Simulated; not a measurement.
CsPbCl3: stress against strain

CsPbCl3 (cubic perovskite, Pm-3m, 37.737 Å³/atom at rest, cube axes along x, y and z) under a strain ε along a cube axis (axis z), the other axes held. PBE in a plane-wave DFT program (PAW, default set), 420 eV, 6×6×6 Γ-centred mesh, Fermi-Dirac smearing 0.05 eV; ions are relaxed within the symmetry of each cell. Stress is positive for a compressed cell.

Here s stands for strain and y for stress zz.

| strain (%) | stress zz (GPa) |
|---|---|
| -1.20 | 0.63 |
| -0.60 | 0.31 |
| 0.00 | 0.00 |
| 0.60 | -0.28 |
| 1.20 | -0.55 |
| 3.00 | ? |

The 5 complete rows are fitted with a straight line, y against s. Means: s 0, y 0.022. About the means, the sum of products is -1.7700 and the sum of squares of s is 3.6000; the slope is their ratio. Least squares gives y = 0.022 - 0.4917·s. Residuals (row less fit): 0.018, -0.007, -0.022, -0.007, 0.018; standard error 0.020 (degrees of freedom: 3). The slope gives the elastic constant C11 = 49 ± 1.1 GPa.

Predict the withheld y at s = 3.00 from the fit, and compare with the calculation.

y = 0.022 - 0.4917 × 3.0 = -1.453 GPa. The calculation gives -1.23 GPa, 0.223 GPa above the prediction (12.0 % of the range of y in the table). The row lies outside the fitted rows, so this is an extrapolation. From the scatter of the fitted rows alone, a prediction at this place has a standard error of 0.039 GPa, so the miss is 5.7 times that.

One order more, fitted to all 11 runs of the series, follows each within 0.01, so the miss is the next term of a smooth law. The primitive cell can neither tilt nor turn polar against its symmetry, as such crystals can under strain. CsPbCl3 is here the ideal cubic form; the compound distorts at low or room temperature. Rows are the converged runs of the series near zero and its far end; series whose fitted rows scatter by over a few per cent of the range, as at a crossing or softening among them, aren't shown in this form. Most that stay on the fit to the last digits aren't either.
